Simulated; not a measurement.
A self-consistent single point of BaTiO3 (P4mm, 5 atoms in the cell) with the unnamed code.

Computed with PBE (plane waves, PAW; the unnamed code).

```
BaTiO3
1.0
    4.01200     0.00000     0.00000
    0.00000     4.01200     0.00000
    0.00000     0.00000     4.01200
Ba Ti O
1 1 3
Cartesian
  0.00000   0.00000   0.05000
  2.00600   2.00600   2.00600
  2.00600   0.00000   2.00600
  0.00000   2.00600   2.00600
  2.00600   2.00600   0.00000
```

Reference input (self-consistent single point, DFT, PBE, plane waves, default PAW files): basis.ecutwfc = 30.9 Ry; kpoints.mp_grid.grid = 6 6 6; hamiltonian.xc = pbe; hamiltonian.pseudopotentials = {kind: paw} (the program's default PAW files); scf.occupations.method = fermi_dirac; scf.occupations.width = 0.0007 Ry. This run's input differs from it in these lines:

Unnamed-code input:
```diff
@@ -15,3 +15,3 @@
 kpoints:
-  mp_grid: { grid: [6, 6, 6] }
+  mp_grid: { grid: [13, 13, 13] }
 hamiltonian:
```

The program printed (abridged):

```
SCF iter   1: F=—  HF=-10159.559072 eV  |F-HF|=—  |Δ(HF+E_count)|=         —  Δρ=1.55e-3  dr2=8.22e-4  ethr=1.77e-3  ⟨swp⟩=6.3  Hψ=24743  notcnv=0
all-band conjugate gradients solve this SCF's bands
preconditioner: auto → Resta (q_TF=auto, 2.519 Å⁻¹)
SCF iter   2: F=—  HF=-10159.559347 eV  |F-HF|=—  |Δ(HF+E_count)|=   2.75e-4  Δρ=7.44e-4  dr2=2.01e-4  ethr=2.05e-6  ⟨swp⟩=2.0  Hψ=11094  notcnv=0  defer=169
SCF iter   3: F=—  HF=-10159.559472 eV  |F-HF|=—  |Δ(HF+E_count)|=   1.25e-4  Δρ=1.06e-4  dr2=1.27e-5  ethr=5.03e-7  ⟨swp⟩=2.0  Hψ=7020  notcnv=0  defer=171
SCF iter   4: F=—  HF=-10159.558716 eV  |F-HF|=—  |Δ(HF+E_count)|=   7.56e-4  Δρ=5.93e-5  dr2=2.99e-6  ethr=3.18e-8  ⟨swp⟩=2.0  Hψ=9235  notcnv=0  defer=171
SCF iter   5: F=—  HF=-10159.558716 eV  |F-HF|=—  |Δ(HF+E_count)|=   2.13e-7  Δρ=2.30e-5  dr2=1.93e-7  ethr=7.48e-9  ⟨swp⟩=2.7  Hψ=8652  notcnv=0  defer=171
SCF iter   6: F=-10159.558716 eV  HF=-10159.558716 eV  |F-HF|=3.27e-9  |Δ(HF+E_count)|=   2.12e-8  Δρ=6.29e-6  dr2=1.50e-8  ethr=2.50e-10  ⟨swp⟩=8.3  Hψ=22374  notcnv=0
SCF 1 converged in 6 iterations: F = -10159.558716 eV  dr2 = 1.50e-8
Free energy (F): -10159.558716 eV
Internal energy: -10159.558716 eV  (E = F + TS)
E sigma→0 (E₀):  -10159.558716 eV
Fermi energy:    11.095702 eV
--- Forces (eV/Å), atoms counted from 1 ---
  atom   1  Ba    -0.00000000     0.00000000    -0.28926793
  atom   2  Ti     0.00000000     0.00000000     0.16390340
  atom   3  O      0.00000000     0.00000000     0.03060142
  atom   4  O      0.00000000     0.00000000     0.03060142
  atom   5  O     -0.00000000     0.00000000     0.06416401
--- Stress (GPa, compression-positive) ---
        0.974829       0.000000      -0.000000
        0.000000       0.974829       0.000000
       -0.000000       0.000000       0.943749
  P = ⅓ Tr σ = 0.9645 GPa (9.645 kbar)
  The stress holds the Pulay correction. Without it, at fixed plane waves, as pw.x and ABINIT print it: P = 0.4316 GPa
```

The run converged in 6 iterations. Against the reference run the free energy hardly moves (within 1 meV/atom), the pressure moves little (0.97 to 0.96 GPa), the largest force stays at 0.289 eV/Å and the gap on the mesh goes from 1.793 to 1.813 eV. That rise is no better convergence: the valence band's top lies at the zone corner R, which the even 6×6×6 mesh holds and the odd 13×13×13 mesh misses, so the denser mesh overestimates the gap.

The starting cell has typed, rounded lattice constants, without a prior relaxation at this level. Its lattice was rescaled by up to half a per cent. The cell is the cubic perovskite with its Ba atom moved 0.05 Å off its site on purpose, which lowers the symmetry to P4mm; it is not the relaxed ferroelectric tetragonal phase. The unnamed code's pressure includes its estimate of the finite-basis (Pulay) stress. Without the estimate this run gives 0.43 GPa.
